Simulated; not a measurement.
**Computed paths: interstitial Ga in 4H silicon carbide, charge state +3**

Defect: interstitial Ga in 4H silicon carbide, charge state +3. All values below come from PBE, PAW (plane waves to 420 eV).

Cell of 72 host sites held at the relaxed PBE lattice; a 2×2×2 k-point mesh shifted by half a step along c; Fermi-Dirac width 0.01 eV, spin-restricted; finite-size errors left in. Energies are static. The charge state is imposed; whether it is stable for some Fermi level was not computed. Sites that were not tried may lie lower.

```
Route                        Start site over the lowest site run (eV)  Hop (Å)  Forward barrier (eV)  Backward barrier (eV)      Neighbours at the start     Neighbours at the saddle                         Saddle order
---------------------------  ----------------------------------------  -------  --------------------  ---------------------  ---------------------------  ---------------------------  -----------------------------------
one Ga atom jumps by itself                                      0.00     2.36                  2.36                   2.00  4 C at 1.93; 6 Si at 2.40 Å  3 C at 1.94; 3 Si at 2.15 Å  inconclusive, on a symmetry element
```

Paths come from CI-NEB runs.  A band can be held on a symmetry element, so unchecked saddle points there may be too high.
